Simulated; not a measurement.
Response to strain in BP

Consider BP in the zinc blende structure (space group F-43m, No. 216; a = 4.5483 Å). Axes: x, y, z lie along the cube axes.

Strains are applied to the cell and any free atomic positions relax; under biaxial strain the out-of-plane vector relaxes too.

The values are results of an electronic-structure code, PBE, PAW, cutoff 420 eV, scalar-relativistic without spin-orbit coupling, earlier PAW set, not measurements.

```json
[
 {"case": "base", "shortest interatomic distance": "1.969 Å", "gap character": "indirect, Γ → Γ–X (83 % along)", "band gap": "1.25 eV"},
 {"case": "biaxial strain −1.02 %, plane normal [001], relaxed out of plane", "shortest interatomic distance": "1.959 Å", "gap character": "indirect, Γ → k = (0.417, 0.417, 0) in the run's primitive reciprocal basis", "band gap": "1.12 eV"},
 {"case": "biaxial strain −0.43 %, plane normal [001], relaxed out of plane", "shortest interatomic distance": "1.965 Å", "gap character": "indirect, Γ → k = (0.417, 0.417, 0) in the run's primitive reciprocal basis", "band gap": "1.19 eV"},
 {"case": "biaxial strain +0.57 %, plane normal [001], relaxed out of plane", "shortest interatomic distance": "1.975 Å", "gap character": "indirect, Γ → k = (0, 0, 0.417) in the run's primitive reciprocal basis", "band gap": "1.14 eV"},
 {"case": "biaxial strain +2.36 %, plane normal [001], relaxed out of plane", "shortest interatomic distance": "1.994 Å", "gap character": "indirect, Γ → k = (0, 0, 0.417) in the run's primitive reciprocal basis", "band gap": "0.81 eV"},
 {"case": "biaxial strain +2.18 %, plane normal [110], relaxed out of plane", "shortest interatomic distance": "1.983 Å", "gap character": "indirect, Γ → k = (0.417, 0, 0.417) in the run's primitive reciprocal basis", "band gap": "1.11 eV"},
 {"case": "biaxial strain −1.76 %, plane normal [111], relaxed out of plane", "shortest interatomic distance": "1.943 Å", "gap character": "indirect, Γ → F–Γ (17 % along)", "band gap": "1.11 eV"},
 {"case": "isotropic strain +3.28 %", "shortest interatomic distance": "2.034 Å", "gap character": "indirect, Γ → Γ–X (83 % along)", "band gap": "1.38 eV"},
 {"case": "uniaxial strain ε_xx = +5.50 %", "shortest interatomic distance": "2.006 Å", "gap character": "indirect, Γ → k = (0.417, 0, 0.417) in the run's primitive reciprocal basis", "band gap": "0.93 eV"},
 {"case": "tensor shear ε_yz = −3.66 %", "shortest interatomic distance": "1.938 Å", "gap character": "indirect, Γ → X", "band gap": "0.41 eV"}
]
```

A biaxial case was relaxed in a doubled cell and then solved in the primitive one. Whether these cells are dynamically stable was not tested. k-point labels follow each cell's own Brillouin zone.
